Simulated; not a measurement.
```
CELL_PARAMETERS angstrom
     -0.00759     5.47088     5.49523
      0.02787    -5.42230     5.44872
      5.44091    -5.46897    -0.01886
ATOMIC_POSITIONS crystal
  La 0.24192 0.98703 0.00906
  La 0.73658 0.50776 0.98505
  Hf 0.20650 0.50654 0.00379
  Hf 0.72236 0.99050 0.00985
  Hf 0.73721 0.97417 0.49803
  La 0.24478 0.49572 0.49059
  Hf 0.72183 0.53054 0.48681
  La 0.22024 0.00548 0.48986
  F  0.45143 0.74819 0.50859
  O  0.82482 0.61605 0.25690
  F  0.35598 0.58240 0.81255
  F  0.80994 0.23497 0.53479
  O  0.41009 0.19440 0.22429
  O  0.04723 0.90212 0.18812
  F  0.08843 0.38035 0.74911
  O  0.67947 0.91102 0.76706
  O  0.86637 0.62329 0.73111
  O  0.37114 0.11713 0.75997
  O  0.82771 0.12610 0.25199
  O  0.40332 0.58476 0.23883
  O  0.08837 0.85720 0.75611
  O  0.66690 0.32033 0.75891
  O  0.62078 0.86848 0.26195
  O  0.10859 0.38746 0.22670
```

Methods: PBE (plane waves to 420 eV, PAW); PBE with spin-orbit coupling (plane waves to 420 eV, PAW); HSE06 (plane waves to 420 eV, PAW). Geometries and values that name no level are of the first. Values not marked SOC have no spin–orbit coupling; PBE gaps are too small against experiment. Its k-point mesh 4×4×4, Fermi–Dirac width 0.01 eV. HSE06 ran on meshes of its own (3×3×3); its edges and gaps are taken over the mesh and over extra points off it, mostly where PBE has its edges.

Give the composition and order of this alloy cell, and its volume, bond lengths and gap.

A 24-atom cell of (Hf,La)(O,F)O started in the polar orthorhombic (Pca2_1) structure, site fractions Hf 0.500, La 0.500, O 0.500, F 0.500, short-range order -0.25 among the nearest mixed sites of the first mixed sublattice (0 is random, a negative value favours unlike neighbours), space group P1 at the end.
volume per atom: 13.47 Å³
La–O bonds (within 1.22 times the sum of covalent radii): 2.527 Å on average, from 2.344 to 2.923 (25)
Hf–O bonds (within 1.22 times the sum of covalent radii): 2.162 Å on average, from 2.028 to 2.381 (23)
F–La bonds (within 1.22 times the sum of covalent radii): 2.626 Å on average, from 2.464 to 2.979 (10)
F–Hf bonds (within 1.22 times the sum of covalent radii): 2.410 Å on average, from 2.158 to 2.830 (7)
check of the structure type: not passed: over a tenth of the atoms count other neighbours than the ideal type within 1.2 times their shortest bond (scaled by covalent radii), so no mixing enthalpy is given
PBE gap over the mesh and listed points off it: 4.15 eV
HSE06 gap (3×3×3 mesh): 5.94 eV
PBE+SOC gap over the mesh and listed points off it: 4.14 eV
